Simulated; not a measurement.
The reference is an 8-atom supercell of Al in the fcc (Cu type) structure (space group Fm-3m, No. 225; a = 3.992 Å) at its relaxed geometry.

The values are results of r2SCAN, scalar-relativistic without spin-orbit coupling, not measurements.

Before the change:

The pressure comes out as -0.3 GPa and the mean distance from the defect site to its nearest host atoms is 2.82 Å.

Now apply this change: a neutral In on a Al site, atoms relaxed at fixed cell, starting from a slightly rattled geometry.

Tabulated Pauling electronegativity and covalent radius: Al 1.61, 1.21 Å; In 1.78, 1.42 Å.

**Question.** What happens to the pressure?

**Answer.** The pressure rises by 7.5 GPa, from -0.3 GPa to 7.2 GPa.

**Question.** Predict the new largest displacement of a host atom from its site in the perfect cell.

**Answer.** The largest displacement of a host atom from its site in the perfect cell amounts to 0.00 Å.

In so small a cell the defect repeats every few ångströms: this is an ordered compound, not a dilute defect. Its symmetry fixes every atom's site, so at fixed cell the neighbours can't move away from the larger In. The zero displacement doesn't carry over to a dilute In atom in Al. The defect cell is not spin-polarised.
